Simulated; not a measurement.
Consider KBr in the rock salt structure (space group Fm-3m, No. 225; a = 6.705 Å). Axes: x, y, z lie along the cube axes.

(Cell as relaxed with PBE.)

Levels (PAW): PBE (420 eV, scalar-relativistic without spin-orbit coupling); r2SCAN (500 eV, without spin-orbit coupling).

Each level relaxes its own structure.

```json
[
 {"base": "volume per atom", "PBE": "37.68 Å³", "r2SCAN": "36.07 Å³"},
 {"base": "lattice parameter a", "PBE": "12.671 bohr", "r2SCAN": "12.488 bohr"},
 {"base": "band gap", "PBE": "4.31 eV", "r2SCAN": "5.07 eV"}
]
```

One thing is altered: compressive biaxial strain of 1.16 % in the plane normal to [110], as in epitaxy on a mismatched substrate; the out-of-plane cell vector and the atoms relax.

```json
[
 {"quantity": "energy relative to the base (free energy F)", "PBE": "+0.8 meV/atom", "r2SCAN": "+0.9 meV/atom"},
 {"quantity": "valence-band top at Γ (three highest levels, from the VBM)", "PBE": "0.00, -0.02, -0.04 eV", "r2SCAN": "0.00, -0.02, -0.05 eV"},
 {"quantity": "volume per atom", "PBE": "37.15 Å³", "r2SCAN": "35.57 Å³"},
 {"quantity": "band gap", "PBE": "4.33 eV", "r2SCAN": "5.08 eV"},
 {"quantity": "electron mass", "PBE": "0.39 mₑ (at Γ)", "r2SCAN": "0.38 mₑ (at Γ)"}
]
```

PBE's volume per atom lies 1.58 Å³ above r2SCAN's (4.4 %); PBE's band gap lies 0.758 eV below r2SCAN's. Neither level is exact; r2SCAN is the comparison here, not a measurement.

Masses are band curvatures over ±0.01 Å⁻¹ around the edge. No phonon test of stability was made.
